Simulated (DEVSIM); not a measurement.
Structure: Ni/ZrO2/p-GaSb capacitor, at 300 K.

```
layer (left to right)  material  thickness (nm)  Na (cm⁻³)
---------------------  --------  --------------  ---------
1                          ZrO2            2.20          -
2                          GaSb            1100     1.5e16
```

Metal gate on the left, work function 5.1 eV. Fixed charge at the semiconductor interface 0 cm⁻² (in units of +e); no interface traps.

This is a model device: material constants are rounded textbook-type values typed into the input, and sizes, dopings and lifetimes were drawn at random. Values at 300 K.

```tsv
parameter	ZrO2	GaSb
gap (eV)	5.7	0.726
affinity (eV)	2.6	4.06
permittivity	25	15.7
Nc (cm⁻³)	-	2.1e17
Nv (cm⁻³)	-	1.8e19
```

Model (solved in DEVSIM): 1D Poisson equation in equilibrium, Boltzmann statistics, complete ionisation; no quantum confinement or tunnelling. Metal contacts follow the ideal Schottky-Mott rule: no Fermi-level pinning, no interface dipoles.

Question: Give the band bending (positive: bands bend down) and minority sheet density.

Answer: 
| Vg (V) | ψs (V) | minority carriers (cm⁻²) |
|---|---|---|
| 0.3 | -0.165 | < 1e8 |
| 0.45 | -0.045 | < 1e8 |
| 0.6 | 0.100 | < 1e8 |
| 0.75 | 0.249 | < 1e8 |
| 0.9 | 0.398 | 5.8e8 |
